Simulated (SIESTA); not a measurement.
```
AlFe
1.0
    2.84551     0.00000     0.00000
    0.00000     2.84551     0.00000
    0.00000     0.00000     2.84551
Al Fe
1 1
Direct
  0.00287   0.99805   0.00256
  0.49713   0.50195   0.49744
```
Moments meant for the start (each program seeds them in its own way; μB, in the order of the atoms Al Fe): 0.0 4.0.

Method: LDA PW92, numerical atomic orbitals DZP, PseudoDojo LDA standard norm-conserving potentials (rewritten from UPF to PSML) (SIESTA 5.4.2).

The set-up and first iterations of a SIESTA log for AlFe (P1, 2 atoms in the cell):

```
reinit: Reading from file input.fdf

reinit: System Name: AlFe
reinit: System Label: alfe

NOTE on units for spin output:
{S} is the spin magnetic moment, in units of the Bohr magneton,
assuming a g-factor for the electron spin of exactly 2.
The spin magnetic moment is then numerically equal to the charge inbalance,
in units of electrons, between the spin-up and -down channels.

coor:   Atomic-coordinates input format  =     Cartesian coordinates
coor:                                          (in units of alat)

siesta: Atomic coordinates (Bohr) and species
siesta:      0.01544  -0.01050   0.01378  1        1
siesta:      2.67318   2.69911   2.67484  2        2

siesta: System type = bulk

initatomlists: Number of atoms, orbitals, and projectors:      2    32    36

siesta: ******************** Simulation parameters ****************************
redata: Spin configuration                          = collinear
   [... lines left out ...]
diag: Parallel block-size                           = 33
diag: Parallel distribution                         =     1 x     1
diag: Used triangular part                          = Lower
diag: Absolute tolerance                            =  0.100E-15
diag: Orthogonalization factor                      =  0.100E-05
diag: Memory factor                                 =  1.0000

superc: Internal auxiliary supercell:     7 x     7 x     7  =     343
superc: Number of atoms, orbitals, and projectors:    686  10976  12348

                        Single-point calculation

superc: Internal auxiliary supercell:     7 x     7 x     7  =     343
superc: Number of atoms, orbitals, and projectors:    686  10976  12348

outcell: Unit cell vectors (Ang):
        2.845510    0.000000    0.000000
        0.000000    2.845510    0.000000
        0.000000    0.000000    2.845510

outcell: Cell vector modules (Ang)   :    2.845510    2.845510    2.845510
outcell: Cell angles (23,13,12) (deg):     90.0000     90.0000     90.0000
outcell: Cell volume (Ang**3)        :     23.0399
new_DM -- step:     1
Initializing Density Matrix...

Attempting to read DM from file... Failed...
DM filled with atomic data (user-defined):

InitMesh: MESH = 30 x 30 x 30 = 27000
InitMesh: Mesh cutoff (required, used) =   300.000   307.202 Ry

stepf: Methfessel-Paxton step function
       Using Hermite-Gauss polynomials of order  0
        iscf     Eharris(eV)        E_KS(eV)     FreeEng(eV)     dDmax    Ef(eV) dHmax(eV)
   scf:    1    -3429.359833    -3462.438427    -3462.457987  0.663331 -3.449978 20.314651
     spin moment: {S} , |S| = {        0.0        0.0    2.34539 }     2.34539
   scf:    2    -3474.250437    -3469.218938    -3469.236238  0.067992 -4.407284 10.818669
     spin moment: {S} , |S| = {        0.0        0.0    2.26589 }     2.26589
   scf:    3    -3472.087933    -3471.760986    -3471.782735  0.080016 -5.542705  1.208851
     spin moment: {S} , |S| = {        0.0        0.0    1.96059 }     1.96059
   scf:    4    -3471.535280    -3471.658867    -3471.679855  0.007453 -5.607430  2.220160
     spin moment: {S} , |S| = {        0.0        0.0    2.01060 }     2.01060
   scf:    5    -3472.520235    -3472.035091    -3472.062281  0.144701 -5.867526  0.445279
     spin moment: {S} , |S| = {        0.0        0.0    1.18332 }     1.18332
   scf:    6    -3471.887893    -3471.971431    -3472.000740  0.024135 -5.731410  1.271524
     spin moment: {S} , |S| = {        0.0        0.0    1.31116 }     1.31116
   scf:    7    -3471.973280    -3471.969423    -3471.990762  0.067922 -5.785961  2.588857
     spin moment: {S} , |S| = {        0.0        0.0    0.91089 }     0.91089
   scf:    8    -3471.912801    -3471.941577    -3471.962776  0.001060 -5.766736  2.790627
     spin moment: {S} , |S| = {        0.0        0.0    0.91290 }     0.91290
   [... lines left out ...]
```

Question: How does the run end?

Answer: The run converged in 33 iterations. Its thresholds were met; that alone does not show that basis and mesh suffice. It ends on: free energy E − TS -3472.1729 eV; Fermi level (on the code's own zero) -6.19 eV; pressure -7.57 GPa; largest force (vector length) 0.197 eV/Å; size of the cell's spin moment 0.69 μB; site moments (μB, in the program's spheres or projections) Al -0.08, Fe 0.78. The log goes on:

```
   scf:   23    -3472.149570    -3472.149623    -3472.172920  0.000640 -6.188560  0.005532
     spin moment: {S} , |S| = {        0.0        0.0    0.69640 }     0.69640
   [... lines left out ...]
   scf:   30    -3472.149563    -3472.149554    -3472.172926  0.000153 -6.190821  0.000471
     spin moment: {S} , |S| = {        0.0        0.0    0.69569 }     0.69569
   scf:   31    -3472.149572    -3472.149563    -3472.172925  0.000106 -6.190649  0.000978
     spin moment: {S} , |S| = {        0.0        0.0    0.69635 }     0.69635
   scf:   32    -3472.149527    -3472.149545    -3472.172926  0.000225 -6.191113  0.000093
     spin moment: {S} , |S| = {        0.0        0.0    0.69504 }     0.69504
   scf:   33    -3472.149544    -3472.149544    -3472.172926  0.000007 -6.191135  0.000068
     spin moment: {S} , |S| = {        0.0        0.0    0.69500 }     0.69500
SCF Convergence by DM+H criterion
max |DM_out - DM_in|         :     0.0000070951
max |H_out - H_in|      (eV) :     0.0000680759
SCF cycle converged after 33 iterations

Using DM_out to compute the final energy and forces

siesta: E_KS(eV) =            -3472.1495

siesta: E_KS - E_eggbox =     -3472.1495

siesta: Atomic forces (eV/Ang):
     1   -0.130924    0.089353   -0.116928
     2    0.129047   -0.087115    0.115268
   Tot   -0.001877    0.002238   -0.001660
   Max    0.130924
   Res    0.112787    sqrt( Sum f_i^2 / 3N )
   Max    0.130924    constrained

Stress tensor Voigt[x,y,z,yz,xz,xy] (kbar):       75.78       75.71       75.76        0.50       -0.53        0.46
(Free)E + p*V (eV/cell)    -3473.2622
Target enthalpy (eV/cell)    -3472.1729

siesta: Program's energy decomposition (eV):
siesta: FreeEng =     -3472.172926

siesta: Atomic forces (eV/Ang):
siesta:      1   -0.130924    0.089353   -0.116928
   [... lines left out ...]
siesta: Cell volume =         23.039887 Ang**3
siesta:         -75.74922064        -80.84377070  kBar
   [... lines left out ...]
               3dz2    3dxz    3dx2-y2
   2  7.255   0.923  -0.074   0.074   0.997   0.997   0.997   0.133   0.133
              0.133   0.665   0.665   0.615   0.665   0.615  -0.047  -0.047

             -0.072  -0.047  -0.072

mulliken: Qtot =        9.152

Mulliken Atomic Populations:
Atom #   charge [q] valence [e]      Sz [e]  Species
     1    -0.712567    3.712567   -0.083251  Al
     2     0.712567   15.287433    0.778255  Fe
 Total     0.000000                0.695004
```

For comparison: a first run (DFT, GGA PBE, numerical atomic orbitals DZP, PseudoDojo PBE standard norm-conserving potentials (rewritten from UPF to PSML)) was changed to give this one (XC.functional: GGA → LDA; XC.authors: PBE → PW92; pseudopotentials: PseudoDojo PBE standard → PseudoDojo LDA standard), and from it to this one the pressure goes from 4.81 to -7.57 GPa, the largest force goes from 0.220 to 0.197 eV/Å and the size of the net moment hardly changes (0.37 to 0.35 μB/atom).

The starting cell comes from a database of computed structures (which also holds hypothetical and non-ambient phases and stackings), without a prior relaxation at this level. Its atoms were displaced at random from the sites of space group no. 221. The moments shrank to a small part of their start, a low-spin state that need not be the lowest. Values carry the incompleteness of an atom-centred basis. With a pressure of about -8 GPa the cell is away from its equilibrium volume at this level.

The run was DFT, LDA PW92, numerical atomic orbitals DZP, PseudoDojo LDA standard norm-conserving potentials (rewritten from UPF to PSML). Main settings of its input:

| setting | value |
|---|---|
| XC.functional | LDA |
| XC.authors | PW92 |
| potentials | PseudoDojo LDA standard |
| PAO.BasisSize | DZP |
| PAO.EnergyShift | 0.01 Ry |
| MeshCutoff | 300 Ry |
| kgrid.MonkhorstPack | 7 7 7 |
| OccupationFunction | MP |
| OccupationMPOrder | 0 |
| ElectronicTemperature | 136 meV |
| Spin | polarized |
| DM.InitSpin | [1 +0.00, 2 +4.00] |
